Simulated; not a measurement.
```
CELL_PARAMETERS angstrom
      4.19629     0.00000     0.00000
     -2.09815     3.63410     0.00000
      0.00000     0.00000    50.44009
ATOMIC_POSITIONS crystal
  Cd 0.33333 0.66667 0.00166
  S  0.33333 0.66667 0.05236
  Cd 0.66667 0.33333 0.06927
  S  0.66667 0.33333 0.12011
  Cd 0.33333 0.66667 0.13700
  S  0.33333 0.66667 0.18784
  Cd 0.66667 0.33333 0.20473
  S  0.66667 0.33333 0.25557
  Cd 0.33333 0.66667 0.27246
  S  0.33333 0.66667 0.32332
  Cd 0.66667 0.33333 0.34021
  Se 0.66667 0.33333 0.39325
  Cd 0.33333 0.66667 0.41383
  Se 0.33333 0.66667 0.46671
  Cd 0.66667 0.33333 0.48730
  Se 0.66667 0.33333 0.54019
  Cd 0.33333 0.66667 0.56078
  Se 0.33333 0.66667 0.61367
  Cd 0.66667 0.33333 0.63426
  Se 0.66667 0.33333 0.68715
  Cd 0.33333 0.66667 0.70774
  Se 0.33333 0.66667 0.76063
  Cd 0.66667 0.33333 0.78122
  Se 0.66667 0.33333 0.83411
  Cd 0.33333 0.66667 0.85470
  Se 0.33333 0.66667 0.90759
  Cd 0.66667 0.33333 0.92818
  Se 0.66667 0.33333 0.98105
```

Levels used, each named beside its values: PBE (plane waves to 420 eV, PAW); HSE06 (plane waves to 420 eV, PAW). Geometries and values that name no level are of the first. No spin–orbit coupling; PBE gaps are too small against experiment. Its k-point mesh 9×9×1, Fermi–Dirac width 0.01 eV. HSE06 ran on meshes of its own (6×6×3); its edges and gaps are taken over the mesh and over extra points off it, mostly where PBE has its edges.

Task: This cell holds two materials in layers. Name them, and give its gap and band alignment.

Result: A (0001) superlattice of 5 layers of CdS and 9 of CdSe (both in the wurtzite type), in-plane lattice that of CdS; the cell holds Cd14S5Se9. Offsets are the edge of CdSe less that of CdS.
```
Quantity                                                                                Result
-----------------------------------------------------------------------  ---------------------
strain of bulk CdSe held on this lattice, in plane and along the normal  -4.26 %, then +3.60 %
PBE gap of the superlattice over the mesh and listed points off it                     0.42 eV
slope of the mean potential energy in CdS                                       +1.8 MV/cm × e
slope of the mean potential energy in CdSe                                      -0.8 MV/cm × e
valence offset, CdSe less CdS (PBE)                                                   +0.63 eV
conduction offset, CdSe less CdS (PBE)                                                -0.05 eV
valence offset, CdSe less CdS (HSE06 edges on the PBE line-up)                        +0.71 eV
conduction offset, CdSe less CdS (HSE06 edges on the PBE line-up)                     -0.08 eV
alignment (HSE06 edges on the PBE line-up)                                 type I (straddling)
```
